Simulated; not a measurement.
A constructed model of the (0001) surface of hcp Os, a pseudomorphic layer of Re in the host's stacking (bottom of the slab: a bare face, its two planes held)

Level of theory: PBE (plane waves to 420 eV, PAW).

Slab: 7 atoms, 13.5 Å thick at the start; k 16x16x1, smearing 0.1 eV, dipole-corrected; 2 atoms held, the rest relaxed; start symmetry kept, larger cells not searched; no spin, no spin-orbit, no U. It is one candidate, not shown to be the stable structure of the face.

work function of the top face: 5.20 eV
cost: around 2.9 core-minutes (rough)
